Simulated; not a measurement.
The reference is a 15-atom supercell of BaTiO₃ (space group P4mm, No. 99) at its relaxed geometry.

```
BaTiO3
1.0
    3.95547    -3.95547    -4.04610
    3.95547     3.95547     0.00000
    0.00000    -3.95547     4.04610
Ti Ba O
3 3 9
Cartesian
  5.93321  -1.97774  -2.23706
  5.93321  -1.97774   1.80904
  1.97774  -1.97774   1.80904
  3.95547  -3.95547  -0.27546
  3.95547   0.00000  -0.27546
  3.95547   0.00000   3.77064
  5.93321  -1.97774  -0.39728
  1.97774  -1.97774  -0.39728
  1.97774  -1.97774   3.64882
  1.97774   0.00000   1.66934
  5.93321   0.00000  -2.37676
  1.97774  -3.95547   1.66934
  3.95547  -1.97774  -2.37676
  3.95547  -1.97774   1.66934
  3.95547   1.97774   1.66934
```

Method: PBEsol (plane waves to 420 eV, PAW, no spin-orbit coupling), earlier PAW set.

Base values:

```
Quantity   Result
--------  -------
Pressure  0.0 GPa
```

One thing is altered: one O atom is added in an open site at fractional coordinates (0.167, 0.833, 0.667) of the supercell, starting 1.75 Å from the nearest host atom (a Ba), atoms relaxed at fixed cell, starting from a slightly rattled geometry.

Task: What happens to the largest displacement of a host atom from its site in the perfect cell?

Result: The largest displacement of a host atom from its site in the perfect cell comes out as 0.34 Å.

Task: Predict the new final site of the added atom.

Result: The final site of the added atom amounts to 1 O at 1.41 Å and 1 Ti at 1.87 Å and 2 Ba at 2.41–2.47 Å.

Task: What happens to the pressure?

Result: The pressure goes from zero to 10.6 GPa.

In so small a cell the defect repeats every few ångströms: this is an ordered compound, not a dilute defect. Starting moments died away, wholly or in part, for O interstitial (started 1.75 Å from the nearest host atom); another magnetic solution may exist. Spin-polarised in the final run: O interstitial (started 1.75 Å from the nearest host atom); the other runs are not. The defect cell is spin-polarised and ends with 0.0 μB.

The program is a code for electronic structure.
